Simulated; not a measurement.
## Cu3SbSe4, response to strain

Take Cu₃SbSe₄ (space group I-42m, No. 121; a = 5.6272 Å, c = 11.1837 Å) as the base.

Strains are applied to the cell and any free atomic positions relax.

Level of theory: PBEsol, no spin-orbit coupling.

Notes on the quantities. energy relative to the base: free energy F; pressure: mean of the normal stresses, compression positive.

```
variant                   volume per atom  energy relative to the base  pressure
------------------------  ---------------  ---------------------------  --------
base                             22.13 Å³                   0 meV/atom   0.0 GPa
isotropic strain −2.25 %         20.67 Å³                 +24 meV/atom   5.6 GPa
isotropic strain −1.50 %         21.15 Å³                            …         …
isotropic strain −0.75 %         21.64 Å³                +2.5 meV/atom   1.7 GPa
```

Problem. Complete the table.

Solution. 
- isotropic strain −1.50 %, energy relative to the base: +10 meV/atom
- isotropic strain −1.50 %, pressure: 3.5 GPa

No phonon test of stability was made. All final runs are without spin polarisation.
